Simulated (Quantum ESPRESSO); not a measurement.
Several settings converged on CuZn (P4mm, 2 atoms in the cell)

```
CuZn
1.0
    2.94115     0.00000     0.00000
    0.00000     2.94115     0.00000
    0.00000     0.00000     2.94115
Zn Cu
1 1
Direct
  0.50000   0.50000   0.51700
  0.00000   0.00000   0.00000
```

Base method: PBE, SSSP 1.1.2 efficiency (PBE) pseudopotentials (plane waves; Quantum ESPRESSO 7.5).

Base settings: ecutwfc = 50 Ry; ecutrho = 400 Ry; occupations = smearing; smearing = gauss; degauss = 0.0073499 Ry; potentials = {Zn: Zn_pbe_v1.uspp.F.UPF, Cu: Cu_pbe_v1.2.uspp.F.UPF}; K_POINTS = automatic 5 5 5 0 0 0; conv_thr = 1e-11 Ry.

The count of work is k-points × plane waves × bands × iterations; it is no time. Core times come from one kind of shared machine, to one figure; runs under 30 s give none.

**The k-point mesh at a smearing width of 0.02 eV**

In this ladder: degauss = 0.00147 Ry.

Only quantities that move along the ladder and can be compared are tabulated.

| K_POINTS | free energy less the last step's (meV/atom) | pressure (GPa) | largest difference of a force vector from the last step's (eV/Å) | count of work / last | core time / last (rough) |
|---|---|---|---|---|---|
| automatic 4 4 4 0 0 0 | -21.76 | 1.18 | 0.019 | 0.019 | – |
| automatic 6 6 6 0 0 0 | 42.49 | 2.84 | 0.022 | 0.045 | – |
| automatic 8 8 8 0 0 0 | -4.57 | 2.45 | 0.003 | 0.080 | 0.09 |
| automatic 12 12 12 0 0 0 | 1.76 | 2.24 | 0.009 | 0.20 | 0.2 |
| automatic 18 18 18 0 0 0 | -0.35 | 2.19 | 0.002 | 0.59 | 0.5 |
| automatic 22 22 22 0 0 0 | 0.00 | 2.11 | 0.000 | 1.0 | 1 |

Coarsest K_POINTS that holds the free energy within 1 meV/atom of the last step, with all finer ones: automatic 18 18 18 0 0 0; the step before is off by 1.8 meV/atom.

Coarsest K_POINTS that holds the forces within 0.01 eV/Å of the last step, with all finer ones: automatic 8 8 8 0 0 0, at 0.080 of the last step's count of work and about 0.09 of the last step's time; the step before is off by 0.022 eV/Å.

Coarsest K_POINTS that holds the pressure within 0.5 GPa of the last step, with all finer ones: automatic 8 8 8 0 0 0, at 0.080 of the last step's count of work and about 0.09 of the last step's time; the step before is off by 0.73 GPa.

**The width of Gaussian smearing**

In this ladder: K_POINTS = automatic 8 8 8 0 0 0.

Narrow widths need finer meshes than wide ones, so the last steps can hold mesh noise.

Only quantities that move along the ladder and can be compared are tabulated; pressure and forces are left out, as mesh noise rules them at narrow widths.

| degauss | free energy less the last step's (meV/atom) | energy extrapolated to zero width less the last step's (meV/atom) |
|---|---|---|
| 0.073499 Ry | -59.23 | -0.86 |
| 0.036749 Ry | -15.70 | -1.84 |
| 0.02205 Ry | -5.98 | -0.63 |
| 0.0073499 Ry | 0.00 | 0.00 |

Widest degauss that holds the energy extrapolated to zero width within 1 meV/atom: not settled: the last two steps still differ by 0.63 meV/atom, over half the tolerance, so the ladder does not show it.

Widest degauss that holds the free energy within 5 meV/atom: not settled: the last two steps still differ by 6.0 meV/atom, over half the tolerance, so the ladder does not show it.

The extrapolation to zero width removes most of the smearing's effect on the energy.

On the base run: the starting cell has typed, rounded lattice constants, without a prior relaxation at this level. Its lattice was rescaled by up to half a per cent. One atom was moved a little off its site on purpose. Spin polarisation is off. Without a gap this mesh is coarse (it stands for a supercell whose shortest vector is 15 Å).

Left out of this page: 1 run of the series outside the window shown, repeating another row's setting, or not comparable.
